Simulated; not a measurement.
A structure of ZrS2 on ZrS2 (ZrS2 octahedral (1T); facing S atop S, which symmetry holds and which is mostly a maximum against sliding) off equilibrium:

```
CELL_PARAMETERS angstrom
      3.64892     0.00000     0.00000
     -1.82446     3.16006     0.00000
      0.00000     0.00000    26.90000
ATOMIC_POSITIONS crystal
  S  0.66667 0.33333 0.33457
  Zr 0.00000 0.00000 0.38848
  S  0.33333 0.66667 0.44238
  S  0.33333 0.66667 0.55762
  Zr 0.66667 0.33333 0.61152
  S  0.00000 0.00000 0.66543
```

All values below come from PBE+D3(BJ) (plane waves to 420 eV, PAW). No spin–orbit coupling. Its k-point mesh 9×9×1, Fermi–Dirac width 0.01 eV. A dipole correction is on.

Task: What forces act on the atoms (eV/Å, in the order given)?

Result: 
```json
[
 {"atom": "S1", "Fx": "0.000", "Fy": "0.000", "Fz": "-0.090"},
 {"atom": "Zr2", "Fx": "0.000", "Fy": "0.000", "Fz": "0.037"},
 {"atom": "S3", "Fx": "0.000", "Fy": "0.000", "Fz": "-0.113"},
 {"atom": "S4", "Fx": "0.000", "Fy": "0.000", "Fz": "0.113"},
 {"atom": "Zr5", "Fx": "0.000", "Fy": "0.000", "Fz": "-0.037"},
 {"atom": "S6", "Fx": "0.000", "Fy": "0.000", "Fz": "0.090"}
]
```
